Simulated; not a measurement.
# Ir: response to strain

The parent structure is Ir in the fcc (Cu type) structure (space group Fm-3m, No. 225; a = 3.8713 Å; relaxed with 0.1 eV smearing). Axes: x, y, z lie along the cube axes.

Strains are applied to the cell and any free atomic positions relax; under biaxial strain the out-of-plane vector relaxes too; under stress the whole cell relaxes.

The values are results of PBE (plane waves to 420 eV, PAW, spin-orbit coupling left out), earlier PAW set, not measurements.

Notes on the quantities. energy relative to the base: free energy F; pressure: mean of the normal stresses, compression positive.

| change | energy relative to the base | pressure | shortest interatomic distance |
|---|---|---|---|
| base | 0 meV/atom | 0.0 GPa | 5.173 bohr |
| biaxial strain +1.28 %, plane normal [001], relaxed out of plane | +9.0 meV/atom | -5.0 GPa | 5.181 bohr |
| uniaxial strain ε_xx = −4.76 % | +66 meV/atom | 19.7 GPa | 5.051 bohr |
| tensor shear ε_xz = −0.55 % | +1.4 meV/atom | 0.1 GPa | 5.144 bohr |
| uniaxial stress, 2 GPa compression along x | +0.4 meV/atom | – | 5.165 bohr |
| tensor shear ε_yz = +0.39 % | +0.7 meV/atom | 0.0 GPa | 5.153 bohr |

Beyond what the load breaks, stability against distortions was not tested. The final runs are not spin-polarised.

The program is a first-principles code.
